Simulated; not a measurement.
**BN: alloy series**

Base system: BN in the zinc blende structure (space group F-43m, No. 216; a = 3.625 Å).

The other end (x = 1) is GaN in the zinc blende structure (space group F-43m, No. 216): 11.76 Å³/atom, gap 1.54 eV; this end may not be an ambient phase.

Ga replaces a fraction x of B; each row is one arrangement (x, atoms in the cell, starting space group or random), fully relaxed.

All numbers come from PBE, no spin-orbit coupling.

Candidates:
(a) x(Ga) = 0.75, 8 atoms, Amm2
(b) x(Ga) = 0.667, 6 atoms, Imm2
(c) x(Ga) = 0.333, 6 atoms, P3m1

**Question.** Order them by mixing energy, lowest first.

**Answer.** (b) x(Ga) = 0.667, 6 atoms, Imm2 (+0.205 eV/atom), (a) x(Ga) = 0.75, 8 atoms, Amm2 (+0.260 eV/atom), (c) x(Ga) = 0.333, 6 atoms, P3m1 (+0.392 eV/atom)

These are small ordered cells, not random alloys; other orderings at the same x differ. Stability against distortions was not tested. This is not the structure that GaN has at room temperature and ambient pressure.
